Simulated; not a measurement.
Consider this model of molten Si₁₄Y₆Al₆O₄₆. The frame is taken from the liquid, at a set temperature of 2600 K (mean kinetic temperature of the stretch 2720 K), run with the CHGNet potential and a short-range wall. O atoms were pushed apart under 1.9 Å during the dynamics, to hinder bonds among them. The volume is set by the preparation, not predicted. It is a model cell: composition and starting density were chosen by hand, and all elements were melted together. The stretch lasted under a few ps.

```xyz
72
Lattice="9.9842 0.0000 0.0000 0.0000 9.9842 0.0000 0.0000 0.0000 9.9842" Properties=species:S:1:pos:R:3 pbc="T T T"
Si     0.4131     6.8906     1.0387
Si     9.9245     4.1487     5.3518
Si     3.1985     0.3156     7.6253
Si     5.1096     2.6179     7.5825
Si     8.2381     6.8045     4.7184
Si     2.9077     5.0592     4.9170
Si     8.3155     3.7417     7.9154
Si     8.2332     5.2456     2.0183
Si     8.0733     6.7008     9.3724
Si     2.5498     8.0259     6.1494
Si     3.8299     6.7756     0.4575
Si     4.7679     4.0314     0.0334
Si     4.2602     0.3048     2.9429
Si     8.3449     1.0588     9.9389
Y      0.3845     8.3985     7.8246
Y      1.2914     0.4898     1.0598
Y      2.1328     7.1993     3.1062
Y      1.3106     1.2886     4.6611
Y      5.8256     8.4684     7.0507
Y      5.3702     5.8492     3.7882
Al     3.2652     3.4347     2.6054
Al     5.9387     1.1501     5.0270
Al     5.3539     9.7716     0.0303
Al     8.8974     9.9298     5.6768
Al     6.1782     2.9891     2.5781
Al     9.1642     1.9162     2.9473
O      1.9764     9.0758     5.2471
O      4.5805     2.3197     5.8622
O      8.2260     2.6652     9.4635
O      3.6890     8.8293     6.8995
O      7.9970     3.8079     2.6910
O      1.2099     2.2940     2.1931
O      5.0366     0.3408     1.5405
O      7.6638     6.4654     3.1673
O      3.2823     1.7437     3.5389
O      7.3758     6.2751     0.8761
O      6.9920     1.8321     3.8270
O      5.8010     3.0637     0.9109
O      4.1111     3.3426     8.7339
O      9.5037     3.2667     6.8238
O      7.1387     0.3294     6.0362
O      1.6329     4.5875     5.7732
O      9.3609     9.9356     9.3904
O      0.1174     3.1525     4.1220
O      3.2518     3.6899     0.8206
O      8.9612     5.3923     5.2469
O      3.3042     6.8184     5.1783
O      9.2720     0.7388     4.0900
O      2.6066     1.6670     6.8178
O      9.9737     5.4400     1.6615
O      4.1334     6.8932     2.0737
O      3.1481     9.1790     2.5210
O      1.8354     7.0308     7.0266
O      9.3026     8.0369     5.5694
O      6.6221     3.2016     7.2219
O      8.3526     5.3683     8.5297
O      2.2220     6.7647     0.4915
O      2.6364     0.4735     9.1164
O      5.1232     9.7740     4.3406
O      8.8304     1.0404     1.5368
O      4.9253     3.9006     3.3017
O      9.7711     7.4137     9.7281
O      4.8717     5.6401     9.8298
O      0.0160     0.4061     6.9872
O      6.7915     0.6862     9.6514
O      6.7587     6.9107     5.6182
O      7.2774     7.6768     8.3456
O      4.2923     4.6988     5.2953
O      0.7007     7.9881     2.1351
O      4.7162     0.8611     8.0318
O      4.9200     8.1426     9.2152
O      2.3115     4.6799     3.2066
```

Method: PBE, scalar-relativistic without spin-orbit coupling (plane waves to 420 eV, PAW). Sampling: the zone centre alone; Fermi-Dirac width 0.1 eV; no spin polarisation.

Q: What static pressure (without the ions' kinetic part) does the frame have on this sampling and cutoff?

A: -0.96 GPa

Q: Give the DFT forces beside those of the CHGNet potential, and the mean absolute difference of the components.

A: 
```
atom     Fx     Fy     Fz  Fx CHGNet  Fy CHGNet  Fz CHGNet
----  -----  -----  -----  ---------  ---------  ---------
Si1    4.15  -1.97   0.24       4.20      -2.13       0.74
Si2    3.28  -1.38   2.81       3.55      -1.10       2.53
Si3   -0.60   5.83  -0.36       0.23       4.65       0.62
Si4   -2.30  -2.41  -4.00      -2.00      -2.30      -2.54
Si5   -0.73   1.28   5.20      -0.67       1.04       5.03
Si6   -5.01   0.23   0.21      -5.38       0.48      -0.55
Si7   -2.24  -3.14   2.57      -2.45      -2.98       2.91
Si8    1.14   2.36  -0.55       0.93       2.90      -0.50
Si9   -1.91   0.77  -0.71      -1.74       1.21      -0.58
Si10   3.11  -3.30  -2.95       3.09      -3.93      -2.57
Si11   3.08   0.86  -0.31       2.82       1.45      -0.50
Si12  -4.11  -2.77   3.88      -3.47      -2.58       3.76
Si13  -1.70  -0.68   2.75      -1.80      -0.71       2.28
Si14  -1.34   0.28  -0.59      -1.86       0.49      -0.62
Y15   -2.25   2.94  -0.48      -2.10       1.94      -0.14
Y16    0.18   0.83  -1.00       0.49       0.68      -0.63
Y17    5.59   0.30   2.56       5.50      -0.44       2.57
Y18    3.68  -0.02   2.59       3.15       0.21       1.85
Y19    2.18   0.71  -0.57       2.08       0.42      -0.48
Y20    0.00   1.75   1.26       0.40       2.19       1.00
Al21  -0.33  -3.05  -2.41      -0.25      -2.99      -2.21
Al22  -0.07   1.83   1.59       0.50       1.17       1.19
Al23   0.34  -0.04  -3.28       0.32      -0.46      -3.40
Al24  -1.72   0.31   0.23      -1.65       0.23       0.09
Al25   2.87  -1.98   1.28       2.65      -1.83       1.55
Al26  -0.73   4.00  -0.83      -0.95       4.18      -0.80
O27   -2.94   2.75  -3.74      -2.92       3.17      -3.65
O28    3.99  -0.79   2.30       2.65      -0.83       2.84
O29    1.87   2.59  -3.13       2.19       2.66      -3.28
O30    1.10   1.41   1.81       0.63       2.08       1.86
O31   -1.02   0.67  -1.45      -0.94       0.20      -1.54
O32   -1.21  -2.70  -0.26      -0.94      -3.03      -0.55
O33    0.01   1.52   2.23       0.11       1.52       2.18
O34    1.35  -0.62   0.91       1.46      -0.61       1.03
O35    2.32  -1.27  -2.01       2.10      -1.50      -1.92
O36    2.23  -1.25  -0.94       2.51      -1.36      -1.10
O37   -1.30   2.00  -2.74      -1.56       2.22      -2.78
O38    0.25   1.71  -1.65       0.01       1.84      -1.44
O39    2.89  -0.87  -4.19       3.06      -0.99      -5.07
O40   -1.47   2.40  -0.30      -1.36       2.52      -0.38
O41    0.47  -1.98   0.88       0.35      -1.72       1.00
O42   -2.95  -0.31  -0.45      -2.94      -0.52      -0.50
O43    1.82  -0.39   0.32       1.80      -0.10       0.42
O44   -1.15   0.23   1.08      -1.32       0.16       1.26
O45    1.94   0.97   1.94       1.82       0.99       2.26
O46   -0.68   1.48  -0.87      -0.67       1.19      -0.72
O47   -0.55  -0.01  -2.63      -0.19      -0.01      -2.42
O48    1.42  -3.40   2.89       1.49      -3.49       3.21
O49   -1.21  -3.25  -0.73      -0.55      -2.49      -1.45
O50   -2.54   0.57   0.19      -2.85       0.63      -0.09
O51    1.08  -0.89   0.19       1.49      -1.27       0.29
O52   -2.67   0.16   0.26      -2.65       0.61       0.41
O53   -2.97  -1.15   3.78      -3.04      -0.89       3.93
O54   -2.30  -0.92  -2.03      -2.28      -0.50      -1.81
O55    2.52   1.37   1.93       2.04       1.11       1.79
O56    0.78  -3.35  -1.41       0.97      -3.79      -1.62
O57   -2.54   0.04  -0.10      -2.43      -0.18      -0.55
O58   -2.20  -2.55   2.24      -2.56      -2.48       2.17
O59   -1.68  -0.07  -2.40      -1.71       0.08      -2.07
O60   -0.17   0.08  -1.06       0.13      -0.05      -1.22
O61    0.57  -0.41  -2.36       0.13      -0.91      -2.56
O62   -4.21  -1.04  -2.61      -4.10      -1.06      -2.79
O63   -0.26   0.58  -0.14      -0.52       0.10      -0.06
O64   -0.25  -1.72  -2.25       0.03      -1.40      -2.53
O65    0.14  -1.55   0.03       0.09      -1.76      -0.03
O66    0.86  -0.08  -2.47       0.87      -0.13      -2.72
O67    2.52  -0.61   1.83       2.68      -0.65       2.04
O68    4.19  -0.36   1.72       4.06      -0.48       1.95
O69   -4.28   2.65  -1.50      -4.83       3.40      -1.81
O70    3.24   0.16   0.41       3.50       0.66      -0.35
O71   -1.86   0.26   3.07      -2.17       0.79       3.13
O72    0.34   4.36   4.26       0.75       4.48       4.63
```
(forces in eV/Å)
Mean absolute difference 0.265 eV/Å against an r.m.s. DFT component of 2.11 eV/Å.
